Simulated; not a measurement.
The reference is Se (space group P3_121, No. 152; made of chains).

```yaml
crystal:
  lattice:
    - [4.03907, 0.00000, 0.00000]
    - [-2.01954, 3.49794, 0.00000]
    - [0.00000, 0.00000, 5.12041]
  atoms:
    - { symbol: Se, position: [0.24866, 0.24866, 0.50000] }
    - { symbol: Se, position: [0.75134, 0.00000, 0.83333] }
    - { symbol: Se, position: [0.00000, 0.75134, 0.16667] }
```

Cartesian axes are those of the cell as printed.

Level of theory: Kohn–Sham DFT with the PBEsol functional, run with PAW and 420 eV plane waves, scalar-relativistic without spin-orbit coupling, earlier PAW set.

For the base:

Band gap: 0.39 eV
Pressure: 0.0 kbar
Smallest direct gap: 0.45 eV

One thing is altered: the symmetric strain tensor [-0.0190 0.0027 0.0019; 0.0027 0.0129 -0.0034; 0.0019 -0.0034 -0.0270], atoms relaxed at fixed cell.

Predict the new pressure and the energy relative to the base.

The pressure (mean of the normal stresses, compression positive) goes from zero to 17.4 kbar; the energy rises by 7.4 meV/atom.

Stability against distortions was not tested. No dispersion term is included in the PBEsol runs.
